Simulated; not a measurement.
**PbTiO3, point defects**

Consider a 10-atom supercell of PbTiO3 (space group P4mm, No. 99; a = 3.8604 Å, c = 4.2601 Å) at its relaxed geometry.

One neutral defect a cell, atoms relaxed at fixed cell.

Calculations: PBEsol (PAW, scalar-relativistic without spin-orbit coupling).

```csv
variant,largest displacement of a host atom from its site in the perfect cell,pressure
perfect supercell,–,0.0 GPa
"Pb vacancy, symmetric start",0.10 Å,-5.5 GPa
Pd on a Pb site,0.07 Å,5.1 GPa
Ti interstitial (started 2.00 Å from the nearest host atom),0.90 Å,21.0 GPa
Ge on a Pb site,0.29 Å,-2.5 GPa
```

Other magnetic orders, which the real material may have, were not ruled out. The cell is small, so the values are those of an ordered compound at a high defect concentration; dilute-limit values will differ. The mesh was chosen for an insulator and is coarse for the gapless case. Defects with a symmetric start kept the site's symmetry and may sit on a saddle; the others started slightly shaken. Seeded moments were not kept for Pd on a Pb site, Ti interstitial (started 2.00 Å from the nearest host atom) and Ge on a Pb site. No Hubbard U is applied, and correlation can decide whether such a compound is a metal. Spin-polarised in the final run: Pb vacancy, Pd on a Pb site, Ti interstitial (started 2.00 Å from the nearest host atom) and Ge on a Pb site; the other runs are not.
